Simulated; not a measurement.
# Smallest direct gap on the k points sampled of ZnSnO3 (R3c, No. 161, 10 atoms in the cell; start mp-13334) at several levels of theory

No measured value is used here.

```json
[
 {"level (code)": "dielectric-dependent PBEsol hybrid", "value (eV)": "3.19"},
 {"level (code)": "HSE06", "value (eV)": "3.05"},
 {"level (code)": "PBE0", "value (eV)": "(withheld)"}
]
```

Task: Some entries are withheld; supply them.

Result: 
- PBE0, value (eV): 3.76

Computed values are for a static lattice. Spin–orbit coupling is included only where a level's name says +SOC; with heavier elements it mostly lowers gaps and can invert bands.  The dielectric-dependent PBEsol hybrid took an exact-exchange fraction of 0.202 (1/ε∞ as computed). Values are at the PBEsol cell. The program's density-functional and Hartree–Fock values are scalar-relativistic unless marked +SOC, with PAW data made under PBE.

A start named mp-… is a Materials Project structure, which need not be a measured phase.
